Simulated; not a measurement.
Start from SrO in the rock salt structure (space group Fm-3m, No. 225).

```
CELL_PARAMETERS angstrom
      0.00000     2.56121     2.56121
      2.56121     0.00000     2.56121
      2.56121     2.56121     0.00000
ATOMIC_POSITIONS crystal
  Sr 0.00000 0.00000 0.00000
  O  0.50000 0.50000 0.50000
```

Cartesian axes are those of the cell as printed.

Calculations: PBEsol (PAW, scalar-relativistic without spin-orbit coupling).

Before the change:

| Quantity | Value |
|---|---|
| Valley order | X along ⟨100⟩ 3.20 eV; Γ 3.93 eV |
| Shortest interatomic distance | 2.561 Å |

It is then changed as follows: biaxial strain +0.42 %, plane normal [111], relaxed out of plane (Cartesian); in-plane vectors clamped, the third vector and the atoms free.

Task: How does this affect the hole mass, valley order, shortest interatomic distance and out-of-plane strain?

Result: The hole mass amounts to 0.48 mₑ out of plane, 1.3 mₑ in plane (at Γ); the valley order (the lowest conduction-band minima on the path, energy above the VBM, named in the base's zone) becomes X along ⟨100⟩ 3.19 eV, the three X valleys staying equivalent by the threefold axis along [111]; Γ 3.88 eV (base: X along ⟨100⟩ 3.20 eV; Γ 3.93 eV); the shortest interatomic distance rises by 0.005 Å to 2.566 Å; the out-of-plane strain comes out as -0.29 %.

The levels and masses belong to the bands next to the band gap. Effective masses come from finite differences of ±0.01 Å⁻¹. Whether these cells are dynamically stable was not tested.
